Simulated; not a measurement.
**Ge2Sb2Te5: response to strain**

Take Ge2Sb2Te5 in the ordered Kooi stacking (Ge layers next to the central Te layer, Sb layers further out; space group P-3m1, No. 164; a = 4.293 Å, c = 17.634 Å) as the base. Axes: x lies along a and z along c of the hexagonal cell.

Strains are applied to the cell and any free atomic positions relax; under biaxial strain the out-of-plane vector relaxes too.

Computed with Kohn–Sham DFT with the PBE functional, run with PAW and 420 eV plane waves, without spin-orbit coupling.

Notes on the quantities. pressure: mean of the normal stresses, compression positive.

| change | volume per atom | smallest direct gap | pressure | gap character | band gap |
|---|---|---|---|---|---|
| base | 31.28 Å³ | 0.58 eV | 0.00 GPa | indirect, Γ → K–Γ (88 % along) | 0.53 eV |
| biaxial strain −1.81 %, plane normal [001], relaxed out of plane | 30.80 Å³ | 0.63 eV | 0.97 GPa | indirect, Γ → K–Γ (88 % along) | 0.54 eV |
| biaxial strain −1.51 %, plane normal [001], relaxed out of plane | 30.88 Å³ | 0.63 eV | 0.80 GPa | – | 0.54 eV |
| biaxial strain −0.89 %, plane normal [001], relaxed out of plane | 31.05 Å³ | 0.63 eV | 0.46 GPa | indirect, Γ → K–Γ (88 % along) | 0.54 eV |
| biaxial strain +2.15 %, plane normal [001], relaxed out of plane | 31.80 Å³ | – | -1.01 GPa | direct at Γ | 0.43 eV |
| isotropic strain +0.62 % | 31.86 Å³ | 0.64 eV | -0.43 GPa | indirect, Γ–M (29 % along) → K–Γ (88 % along) | 0.61 eV |
| isotropic strain +1.42 % | 32.63 Å³ | 0.72 eV | -0.86 GPa | indirect, Γ–M (29 % along) → Γ | 0.62 eV |
| uniaxial strain ε_xx = −0.59 % | 31.09 Å³ | 0.55 eV | 0.19 GPa | indirect, Γ → Γ–C (12 % along) | 0.49 eV |

With Sb and Te present, leaving out spin-orbit coupling can change the band edges. Stability against distortions was not tested. Labels are those of the standard path for the cell's own space group.
